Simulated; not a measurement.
LiC, pressure series

Consider LiC (space group Immm, No. 71).

```
LiC
1.0
   -1.78656     2.40250     2.65229
    1.78656    -2.40250     2.65229
    1.78656     2.40250    -2.65229
Li C
2 2
Direct
  0.73857   0.23857   0.50000
  0.26143   0.76143   0.50000
  0.86921   0.00000   0.86921
  0.13079   0.00000   0.13079
```

Cell and atoms are relaxed at each pressure.

Method: Kohn–Sham DFT with the PBEsol functional, run with PAW and 420 eV plane waves, scalar-relativistic without spin-orbit coupling.

Computed cases, in order: pressure −2 GPa; pressure −1 GPa; 0 GPa (base); pressure 1.8 GPa; pressure 4.2 GPa; pressure 9 GPa; pressure 18 GPa; pressure 30 GPa; pressure 45 GPa; pressure 60 GPa.

Q: Between which two neighbouring cases does the gap turn between direct and indirect?

A: Between pressure 9 GPa (2.81 eV, indirect, W → Γ) and pressure 18 GPa (2.49 eV, direct at Γ). The whole series: pressure −2 GPa: 3.27 eV, indirect, W → Γ; pressure −1 GPa: 3.21 eV, indirect, W → Γ; 0 GPa (base): 3.16 eV, indirect, W → Γ; pressure 1.8 GPa: 3.08 eV, indirect, W → Γ; pressure 4.2 GPa: 2.98 eV, indirect, W → Γ; pressure 9 GPa: 2.81 eV, indirect, W → Γ; pressure 18 GPa: 2.49 eV, direct at Γ; pressure 30 GPa: 2.03 eV, direct at Γ; pressure 45 GPa: 1.54 eV, direct at Γ; pressure 60 GPa: 1.12 eV, direct at Γ.

Load acts through the strain it causes; cell and atoms are relaxed under it. Whether these cells are dynamically stable was not tested. Competing high-pressure phases were not computed.
